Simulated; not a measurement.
Base system: ZnCu₂SnS₄ (space group I-4, No. 82; a = 5.4683 Å, c = 10.9350 Å). Axes: x, y, z lie along a, b, c of the conventional cell.

The values are results of DFT with PBE, PAW potentials and a 420 eV plane-wave cutoff, no spin-orbit coupling, not measurements.

Before the change:

- Pressure = 0.0 GPa
- Valley order = Γ 0.05 eV; X (0, 0, 1/2) 0.47 eV
- Shortest interatomic distance = 2.317 Å

One thing is altered: the cell is stretched by 2.25 % along x with no lateral relaxation; the atoms relax in the strained cell.

**Question.** What does the calculation give for the pressure after the change?

**Answer.** The pressure (mean of the normal stresses, compression positive) goes from zero to -1.4 GPa.

**Question.** Predict the new energy relative to the base.

**Answer.** The energy increases by 2.9 meV/atom.

**Question.** Predict the new valley order.

**Answer.** The valley order (the lowest conduction-band minima on the path, energy above the VBM, named in the base's zone) changes from Γ 0.05 eV; X (0, 0, 1/2) 0.47 eV to Γ 0.02 eV; X (1/2, 1/2, 0) 0.43 eV; X (0, 0, 1/2) 0.44 eV.

**Question.** Predict the new shortest interatomic distance.

**Answer.** The shortest interatomic distance rises by 0.018 Å, from 2.317 Å to 2.335 Å.

Stability against distortions was not tested. The final runs are not spin-polarised. Gaps under 0.05 eV, about the width of the smearing, are given as zero.
